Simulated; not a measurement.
# Pressure series in CsPbBr3

The reference is CsPbBr3 in the cubic perovskite structure (space group Pm-3m, No. 221; a = 5.872 Å).

Cell and atoms are relaxed at each pressure.

The values are results of PBEsol, no spin-orbit coupling, not measurements.

Notes on the quantities. enthalpy: H = E + PV relative to the base's energy.

| change | density | band gap | shortest interatomic distance | enthalpy |
|---|---|---|---|---|
| base | 4.76 g/cm³ | 1.43 eV | 2.936 Å | – |
| pressure −2 GPa | 4.20 g/cm³ | 1.86 eV | 3.061 Å | -0.53 eV/atom |
| pressure −1 GPa | 4.51 g/cm³ | 1.63 eV | 2.988 Å | -0.26 eV/atom |
| pressure 1.8 GPa | … | 1.11 eV | 2.868 Å | +0.44 eV/atom |
| pressure 4.2 GPa | 5.47 g/cm³ | … | 2.802 Å | +0.98 eV/atom |
| pressure 9 GPa | 6.03 g/cm³ | … | 2.712 Å | +1.99 eV/atom |
| pressure 18 GPa | 6.81 g/cm³ | zero | … | +3.67 eV/atom |
| pressure 30 GPa | 7.59 g/cm³ | zero | 2.512 Å | +5.67 eV/atom |
| pressure 45 GPa | 8.37 g/cm³ | zero | 2.432 Å | +7.93 eV/atom |
| pressure 60 GPa | 9.00 g/cm³ | zero | 2.374 Å | +10.00 eV/atom |

Some entries are withheld; estimate them.


- pressure 1.8 GPa, density: 5.10 g/cm³
- pressure 4.2 GPa, band gap: 0.73 eV
- pressure 9 GPa, band gap: 0.11 eV
- pressure 18 GPa, shortest interatomic distance: 2.605 Å

The mesh was chosen for an insulator and is coarse for the gapless case. Spin-orbit coupling, missing from the scalar runs, can matter with Pb. Load acts through the strain it causes; cell and atoms are relaxed under it. Whether these cells are dynamically stable was not tested. No other phases were tried under pressure. The final runs are not spin-polarised. Many cubic perovskites are stable only at high temperature; tilts and polar distortions were not tested. This is not the structure that CsPbBr3 has at room temperature and ambient pressure. The zero or small gap of CsPbBr3 under pressure 9 GPa, CsPbBr3 under pressure 18 GPa, CsPbBr3 under pressure 30 GPa and CsPbBr3 under pressure 45 GPa can change with the level of theory.
